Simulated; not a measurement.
# Sr3P2 (model structure, started from the A-La2O3 type, P-3m1, No. 164, 5 atoms in the cell)

All values below come from dielectric-dependent PBEsol hybrid (plane waves, PAW).

Settings: plane-wave cutoff 460 eV, 6×6×4 k mesh (along the axes of the cell as run), Fermi–Dirac smearing 0.01 eV, exact-exchange fraction 0.122 as found, scalar-relativistic PAW data made under PBE.

Cell (relaxed with PBEsol):

```yaml
crystal:
  lattice:
    - [5.08485, 0.00000, 0.00000]
    - [-2.54242, 4.40361, 0.00000]
    - [0.00000, 0.00000, 6.57601]
  atoms:
    - { symbol: P, position: [0.33333, 0.66667, 0.21565] }
    - { symbol: P, position: [0.66667, 0.33333, 0.78435] }
    - { symbol: Sr, position: [0.00000, 0.00000, 0.00000] }
    - { symbol: Sr, position: [0.33333, 0.66667, 0.68656] }
    - { symbol: Sr, position: [0.66667, 0.33333, 0.31344] }
```

```yaml
band_gap: 1.11 eV (on the SCF k mesh)
smallest_direct_gap_on_the_k_points_sampled: 1.68 eV
```

Note: the relaxation could raise the start's symmetry but not lower it, so the cell can be a saddle point; cell and atoms aren't relaxed at this level (largest force component 0.03 eV/Å).

Spin–orbit coupling is not included.

It cost roughly 7 core-minutes of CPU time.

A model structure was made by putting elements into a prototype or built by hand; it is no filed structure, need not be a known phase, and can be a saddle point held by its symmetry.

The program is a first-principles code.
